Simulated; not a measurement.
The parent structure is CdS in the zinc blende structure (space group F-43m, No. 216; a = 5.9271 Å). Axes: x, y, z lie along the cube axes.

(Cell as relaxed with PBE.)

Levels (PAW, earlier PAW set): PBE (420 eV, without spin-orbit coupling); PBEsol (420 eV, scalar-relativistic without spin-orbit coupling).

Each level relaxes its own structure.

```
base                      PBE    PBEsol
-------------------  --------  --------
volume per atom      26.03 Å³  24.70 Å³
lattice parameter a  592.7 pm  582.5 pm
band gap              1.04 eV   1.01 eV
```

It is then changed as follows: compressive biaxial strain of 1.57 % in the plane normal to [001], as in epitaxy on a mismatched substrate; the out-of-plane cell vector and the atoms relax.

```csv
quantity,PBE,PBEsol
band gap,1.02 eV,___
out-of-plane strain,+2.18 %,___
"valence-band top at Γ (three highest levels, from the VBM)","0.00, 0.00, -0.12 eV",___
```

### Question
What does PBEsol give?

### Answer

- band gap, PBEsol: 0.98 eV
- out-of-plane strain, PBEsol: +2.27 %
- valence-band top at Γ (three highest levels, from the VBM), PBEsol: 0.00, 0.00, -0.13 eV

PBE's band gap lies 0.04 eV above PBEsol's; PBE's out-of-plane strain lies 0.096 % below PBEsol's. Neither level is exact; PBEsol is the comparison here, not a measurement.

Stability against distortions was not tested.
